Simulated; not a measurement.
Bond-angle distributions (per cent of the angles at each element, bins of 10°) of a relaxed model of amorphous Zr20O43La2 at 5.42 g/cm³. Level of theory: PBE, scalar-relativistic without spin-orbit coupling (plane waves to 420 eV, PAW).

A CHGNet melt-quench gave the starting glass, which DFT then relaxed. O atoms were pushed apart under 1.9 Å during the dynamics, to hinder bonds among them. The hot cell was widened where its pressure passed 15 GPa and brought back towards the set density. It is the lowest in DFT energy of 2 quenches. It is a model cell: composition and starting density were chosen by hand, and all elements were melted together. No dispersion term was used. Its density started from a set value of 5.43 and ended at 5.42 g/cm³. The simulated quench (nominally 300 K/ps over its main leg) is rapid and tends to freeze in more defects than a deposited or slowly cooled glass has. Values belong to this one cell and scatter from quench to quench. Volume and shape were free in the relaxation.

Neighbours within Zr-Zr 3.41 Å, Zr-O 2.76 Å, Zr-La 3.69 Å, O-O 1.58 Å, O-La 3.00 Å, La-La 3.96 Å count as bonded. Two cations that share two anions don't count as bonded, nor two that share one unless they lie closer than Zr-Zr 3.32 Å, Zr-La 3.58 Å, La-La 3.85 Å.

| angle (°) | at Zr | at O | at La |
|---|---|---|---|
| 50-60 | 0 | 0 | 2 |
| 60-70 | 6 | 0 | 27 |
| 70-80 | 28 | 0 | 8 |
| 80-90 | 15 | 4 | 8 |
| 90-100 | 10 | 25 | 14 |
| 100-110 | 4 | 32 | 6 |
| 110-120 | 5 | 10 | 0 |
| 120-130 | 8 | 8 | 10 |
| 130-140 | 8 | 11 | 12 |
| 140-150 | 7 | 6 | 4 |
| 150-160 | 6 | 4 | 8 |
| 160-170 | 1 | 0 | 0 |
| 170-180 | 1 | 0 | 0 |

They go with these counts of neighbours within the cut-offs, cation contacts included: Zr mean 6.5, most often 6; O mean 3.4, most often 3; La mean 7.5 over the cell's only two La atoms.
